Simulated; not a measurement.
Consider a 32-atom cell of (Ga,Zn)(N,O) started in the wurtzite structure, site fractions Ga 0.250, Zn 0.750, N 0.250, O 0.750, short-range order +0.06 in the first shell of the mixed sites (0 is random, a negative value favours unlike neighbours), space group P1 at the end. Its start:

```xyz
32
Lattice="6.6092 -0.0104 -0.0001 -3.3136 5.7328 -0.0011 -0.0001 -0.0020 10.5814" Properties=species:S:1:pos:R:3 pbc="T T T"
Zn     0.0112     1.8518    -0.1158
Zn    -0.0166     1.8563     4.9832
Ga    -1.6688     4.7980     0.0224
Zn    -1.6588     4.8361     5.1820
Zn     3.2841     1.8730    -0.0747
Zn     3.3145     1.8471     5.3437
Ga     1.6605     4.7734    -0.0126
Zn     1.6501     4.8681     5.2788
Zn     1.6835     1.0014     2.7452
Zn     1.6928     0.9781     7.7415
Zn     0.0059     3.7640     2.6450
Ga     0.0378     3.8580     7.8522
Zn     4.9250     0.9828     2.6979
Ga     4.8689     0.9130     7.8574
Zn     3.2895     3.7556     2.7029
Zn     3.2681     3.7882     7.7385
O      0.0032     1.9079     1.8591
O     -0.0730     1.9565     7.9510
O     -1.6515     4.7459     1.8807
O     -1.5730     4.7039     7.3987
O      3.2960     1.9188     1.8821
N      3.3688     1.8968     7.4368
O      1.6436     4.7396     1.8429
N      1.6019     4.7852     7.4221
N      1.6568     0.9831     4.6893
O      1.6690     0.8076     9.9671
O     -0.0055     3.8358     4.6084
O     -0.0211     3.9549     9.9761
N      4.9330     0.9778     4.6205
O      4.9285     0.8122     9.9446
O      3.2918     3.8364     4.6461
O      3.3112     3.9211    10.0749
```

The mixing enthalpy is taken against the end members in the wurtzite type, relaxed in the same cell and mesh.

The numbers are results of PBE (plane waves to 420 eV, PAW), not measurements. No spin–orbit coupling; PBE gaps are too small against experiment. Its k-point mesh 4×4×2, Fermi–Dirac width 0.01 eV.

| end member | weight | volume per atom (Å³) | PBE gap (eV) |
|---|---|---|---|
| GaN | 0.250 | 11.76 | 1.71 |
| ZnO | 0.750 | 12.33 | 0.74 |

Q: Predict the alloy's volume, bond lengths, mixing enthalpy and gap.

A: The volume per atom comes out as 12.41 Å³. The O–Zn bonds is 2.060 Å on average, from 1.929 to 2.286 (34) and the N–Zn bonds comes out as 1.957 Å on average, from 1.904 to 2.112 (13). The Ga–O bonds comes out as 1.942 Å on average, from 1.859 to 2.111 (13) and the Ga–N bonds is 1.884 Å on average, from 1.853 to 1.911 (3). The mixing enthalpy per site of the first mixed sublattice is 211 meV and the departure of the mean lattice parameter from Vegard's line is +0.6 %. The PBE gap over the mesh and listed points off it comes out as closed or nearly so.
